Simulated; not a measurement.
Given:

End structure of the (113) surface of germanium, 1 pair of surface atoms bonded, one Cl, on a paired Ge at depth 0.0 Å (bottom of the slab: built like the top, H on every dangling bond, free):

```yaml
crystal:
  lattice:
    - [8.14587, 0.00000, 0.00000]
    - [2.03647, 6.75420, 0.00000]
    - [0.00000, 0.00000, 30.50000]
  atoms:
    - { symbol: Ge, position: [0.08961, 0.01213, 0.31771] }
    - { symbol: Ge, position: [0.40232, 0.00636, 0.31701] }
    - { symbol: Ge, position: [0.40176, 0.35482, 0.32770] }
    - { symbol: Ge, position: [0.91958, 0.36199, 0.32851] }
    - { symbol: Ge, position: [0.13524, 0.47029, 0.37102] }
    - { symbol: Ge, position: [0.63769, 0.44164, 0.36759] }
    - { symbol: Ge, position: [0.54027, 0.80940, 0.38194] }
    - { symbol: Ge, position: [0.04894, 0.82899, 0.38448] }
    - { symbol: Ge, position: [0.27574, 0.90976, 0.42797] }
    - { symbol: Ge, position: [0.76860, 0.91058, 0.42444] }
    - { symbol: Ge, position: [0.68127, 0.27304, 0.44002] }
    - { symbol: Ge, position: [0.18183, 0.27558, 0.44055] }
    - { symbol: Ge, position: [0.40909, 0.36364, 0.48304] }
    - { symbol: Ge, position: [0.90909, 0.36364, 0.48304] }
    - { symbol: Ge, position: [0.81818, 0.72727, 0.49728] }
    - { symbol: Ge, position: [0.31818, 0.72727, 0.49728] }
    - { symbol: Ge, position: [0.54489, 0.82016, 0.54023] }
    - { symbol: Ge, position: [0.04490, 0.81875, 0.53986] }
    - { symbol: Ge, position: [0.95084, 0.18334, 0.55275] }
    - { symbol: Ge, position: [0.45889, 0.18289, 0.55608] }
    - { symbol: Ge, position: [0.69114, 0.26767, 0.60041] }
    - { symbol: Ge, position: [0.17907, 0.26154, 0.59602] }
    - { symbol: Ge, position: [0.10141, 0.62199, 0.61105] }
    - { symbol: Ge, position: [0.58889, 0.64317, 0.61327] }
    - { symbol: Ge, position: [0.81371, 0.79523, 0.63900] }
    - { symbol: Ge, position: [0.31090, 0.73198, 0.65653] }
    - { symbol: Ge, position: [0.11904, 0.08268, 0.66318] }
    - { symbol: Ge, position: [0.79426, 0.11330, 0.67638] }
    - { symbol: H, position: [0.04469, 0.92087, 0.27453] }
    - { symbol: H, position: [0.48558, 0.91938, 0.27273] }
    - { symbol: H, position: [0.37433, 0.46455, 0.28272] }
    - { symbol: H, position: [0.89224, 0.47281, 0.28368] }
    - { symbol: Cl, position: [0.20138, 0.23285, 0.71994] }
```

Slab: 33 atoms, 14.4 Å thick at the start with caps and adatoms; k 4x4x1, smearing 0.025 eV, dipole-corrected; 4 atoms held, the rest relaxed; no symmetry held; spin-polarised, ending with about 0.9 μB a cell, a value that depends on the mesh; orders that need a larger cell were not tried, no spin-orbit, no U. The slab shows no gap over 0.04 eV on its mesh. It is one candidate, not shown to be the stable structure of the face.

Predict the work function of the top face from PBE.

5.28 eV
